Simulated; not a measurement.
Band offset of MgTe/CdSe (111) on MgTe by the potential line-up, from a (111) superlattice of 4 double layers of MgTe and 5 of CdSe (both in the zinc blende type), in-plane lattice that of MgTe; the cell holds Mg4Te4Cd5Se5 (MgTe and CdSe held in this type, which need not be the stable form). The CdSe edges are those of bulk CdSe strained to MgTe in the plane. Offsets are the edge of CdSe less that of MgTe. Along (111) the layers are polar and the two interfaces differ, so fields can tilt the potential inside the layers; the offsets compare layer means and aren't those of one single interface.

Methods: PBE (plane waves to 420 eV, PAW); HSE06 (plane waves to 420 eV, PAW). Geometries and values that name no level are of the first. No spin–orbit coupling; with elements this heavy it can move edges by tenths of an eV. Its k-point mesh 6×6×1, Fermi–Dirac width 0.01 eV. HSE06 ran on meshes of its own (6×6×2); its edges and gaps are taken over the mesh and over extra points off it, mostly where PBE has its edges.

| quantity (eV) | MgTe | CdSe |
|---|---|---|
| valence edge over the bulk's mean potential (HSE06) | -0.966 | -0.480 |
| conduction edge over the same (HSE06) | 2.202 | 0.613 |

In the superlattice the mean electrostatic potential energy in CdSe lies -0.367 eV against that in MgTe (PBE).

Problem. Work out the offsets.

Solution. Valence: -0.480 − (-0.966) + (-0.367) = +0.12 eV. Conduction: 0.613 − (2.202) + (-0.367) = -1.96 eV.
